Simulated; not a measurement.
End structure of a slab of composition Si4I (20 atoms a cell, 14.2 Å from the lowest to the highest atom), built from the crystal Si of space group 227, at the in-plane lattice given:

```
CELL_PARAMETERS angstrom
      3.83959     0.00000     0.00000
      0.00000     7.67918     0.00000
      0.00000     0.00000    31.00000
ATOMIC_POSITIONS crystal
  Si 0.00000 0.08702 0.62641
  Si 0.00000 0.40095 0.63007
  Si 0.50000 0.01199 0.58663
  Si 0.50000 0.48705 0.59139
  Si 0.50000 0.25733 0.54060
  Si 0.50000 0.74364 0.54885
  Si 0.00000 0.25719 0.49717
  Si 0.00000 0.74245 0.50370
  Si 0.00000 0.50755 0.45308
  Si 0.00000 0.99281 0.45960
  Si 0.50000 0.50636 0.40792
  Si 0.50000 0.99267 0.41618
  Si 0.50000 0.76295 0.36538
  Si 0.50000 0.23801 0.37014
  Si 0.00000 0.84905 0.32670
  Si 0.00000 0.16298 0.33036
  I  0.00000 0.96745 0.69968
  I  0.00000 0.47250 0.70744
  I  0.00000 0.77750 0.24933
  I  0.00000 0.28255 0.25709
```

Model: 20-atom slab, 4x2x1 mesh, Fermi-Dirac 0.025 eV, dipole correction, single point; on the structure that PBE left; no spin, no spin-orbit, no U.

What gap of the slab on its k-mesh does HSE06, at the PBE geometry give?

1.37 eV

Predict the highest filled level below the top vacuum level from HSE06, at the PBE geometry.

5.48 eV
